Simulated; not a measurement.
Br on the 1x1 (100) surface of rock-salt TiC (cut with top plane C + Ti), one in a 2x2 cell, energies for each (37.6 Å²). Energies are against ½ Br2(g), without zero-point or thermal terms; each row is named by its start.

Host crystal: rock-salt TiC, a metal or without a clear band gap (PBE).

Method: PBE (plane waves to 420 eV, PAW).

Slab: 33 atoms, 6.6 Å thick at the start under the adsorbate (thin: gaps and levels are the slab's own); k 5x5x1, smearing 0.1 eV, dipole-corrected; 16 atoms held, the rest relaxed; each run with such symmetry as its start has; no spin, no spin-orbit, no U, no dispersion correction.

A negative adsorption energy means that the adsorbate is more stable on the surface than in its reference. Starts that drift may end in the same place. Heights count from the host atoms within 0.3 Å of the top one.

```tsv
starting site	E_ads (eV)	height (Å)	nearest host atom (Å)	bonded to	Δ work function (eV)	lateral drift (Å)
top C	…	2.14	C 2.04	C + 4 Ti	-0.27	0.0
top Ti	-0.57	2.64	Ti 2.48	Ti	1.86	0.0
hollow C-C-Ti-Ti	-0.58	2.36	Ti 2.78	2 Ti	1.28	0.0
bridge C-Ti (span 2.2 Å)	-0.57	2.64	Ti 2.48	Ti	1.87	1.1
```

Task: Fill in the missing entries.

Result: 
- top C, E_ads (eV): -0.49
